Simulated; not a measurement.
# Point defect Ir on the W site (Ir_W) in bcc W

All values below come from PBE, PAW (plane waves to 420 eV). Cell and caveats: 54-site cell; 4×4×4 shifted k-points; start: the W site; no spin–orbit coupling; finite-size errors of tenths of an eV; the relaxation kept the symmetry of the starting site.

Neighbours after relaxation, in Å: of the Ir atom: W 2.79, W 2.79, W 2.79, W 2.79, W 2.79, W 2.79, W 2.79, W 2.79 (the whole first shell).

Formation energies E_f are those of the neutral cell. Chemical conditions: impurity bounded by its compound with the host (Δμ(W) = 0.00 eV, Δμ(Ir) = -0.61 eV, bounded by IrW (Pmma); only phases computed here count, gases as isolated molecules at 0 K). Reference phases: Ir: fcc Ir, W: bcc W.

```
charge         moment (μB)  point group  largest move off a lattice site (Å)  E_f, impurity bounded by its compound with the host (eV)
------  ------------------  -----------  -----------------------------------  --------------------------------------------------------
0       not spin-polarised           Oh                                 0.03                                                      1.32
```

Point groups are those of the whole cell at tolerances of 0.03 and 0.1 Å ("near" where only the looser one holds); none is given for unsettled states.

All states together cost very roughly 10 core-minutes.
